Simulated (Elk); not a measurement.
**How far to go with the k-point mesh: Ge (Imma, 2 atoms in the cell)**

```xyz
2
Lattice="-2.5084 2.6641 1.4441 2.5084 -2.6641 1.4441 2.5084 2.6641 -1.4441" Properties=species:S:1:pos:R:3 pbc="T T T"
Ge     2.5084    -1.3321     1.3091
Ge     0.0000     3.9962     0.1850
```

Computed with Elk with PBE, all-electron FP-LAPW, Elk's shipped species files, APW+lo basis with extra local orbitals.

Base settings: xctype = 20; rgkmax = 7.5; stype = 3; swidth = 0.00367493 Ha; ngridk = 6 6 6; gmaxvr = 16 1/bohr; nxlo = 2; lorbcnd = true; rmtscf = 0.99; lmaxi = 2.

The second cell is the first with its lattice scaled by 0.98.

Only quantities that move along the ladder and can be compared are tabulated.

The starting cell comes from a database of computed structures (which also holds hypothetical and non-ambient phases and stackings), without a prior relaxation at this level. Its lattice was rescaled by up to half a per cent. One atom was moved a little off its site on purpose. Values depend on the basis (sphere radii, cutoffs, local orbitals), which need not be converged. Without a gap this mesh is coarse (it stands for a supercell whose shortest vector is 17 Å).

Steps (ngridk): 2 2 2; 3 3 3; 4 4 4; 5 5 5; 6 6 6; 7 7 7; 9 9 9; 11 11 11; 14 14 14; 15 15 15; 19 19 19.

Q: What is the coarsest ngridk that holds the energy of the compressed cell less the first within 1 meV/atom of the last step, with all finer ones?

A: 11 11 11; the step before is off by 1.2 meV/atom.

Q: What is the coarsest ngridk that holds the free energy within 2 meV/atom of the last step, with all finer ones?

A: 11 11 11; the step before is off by 5.0 meV/atom.

```csv
ngridk,free energy less the last step's (meV/atom),energy of the compressed cell less the first (meV/atom)
2 2 2,-184.41,55.40
3 3 3,95.11,7.39
4 4 4,55.10,17.32
5 5 5,18.49,25.27
6 6 6,-3.09,24.57
7 7 7,-16.09,17.06
9 9 9,5.02,20.57
11 11 11,1.05,20.04
14 14 14,0.24,19.28
15 15 15,0.41,19.41
19 19 19,0.00,19.38
```

The energy difference between the two cells stays within 1 meV/atom of the last step's from 11 11 11 on, the total only from 14 14 14 on: much of the error is common to both cells and cancels.
